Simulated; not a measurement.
Start from NbN in the rock salt structure (space group Fm-3m, No. 225; a = 4.411 Å). Axes: x, y, z lie along the cube axes.

The values are results of Kohn–Sham DFT with the r2SCAN functional, run with PAW and 500 eV plane waves, no spin-orbit coupling, not measurements.

Before the change:

```
Quantity   Result
--------  -------
Pressure  0.0 GPa
```

One thing is altered: uniaxial strain ε_yy = −1.57 %, all other strain components held at zero; the atoms relax in the strained cell.

Q: What happens to the pressure?

A: The pressure (mean of the normal stresses, compression positive) goes from zero to 5.5 GPa.

Q: What does the calculation give for the energy relative to the base after the change?

A: The energy grows by 5.9 meV/atom.

Without a gap, meshes like the base's 18×18×18 leave anisotropic stresses uncertain by several tenths of a GPa, and small strain energies with them. Stability against distortions was not tested. All final runs are without spin polarisation.
